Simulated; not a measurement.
Pb, response to strain

Start from Pb in the fcc (Cu type) structure (space group Fm-3m, No. 225; a = 4.934 Å; relaxed with 0.1 eV smearing).

Strains are applied to the cell and any free atomic positions relax.

Level of theory: plane-wave PAW DFT at the PBEsol level (unnamed code 420 eV), no SOC.

Notes on the quantities. energy relative to the base: free energy F.

```csv
isotropic strain (%),energy relative to the base (meV/atom)
-3,40.3
-2,17.2
-1.5,9.5
-1,?
0,0.0
0.5,1.0
2,14.9
2.5,22.8
3,32.1
```

Task: Fit ΔE = Aε² + Bε³ (ε in %) to the rows shown and predict the withheld row.

Result: Least squares on the printed values gives A = 4.02 and B = -0.15 meV/atom (largest residual 0.1 meV/atom); this predicts 4.2 meV/atom, and the run gives 4.1 meV/atom, in agreement.

Whether these cells are dynamically stable was not tested.
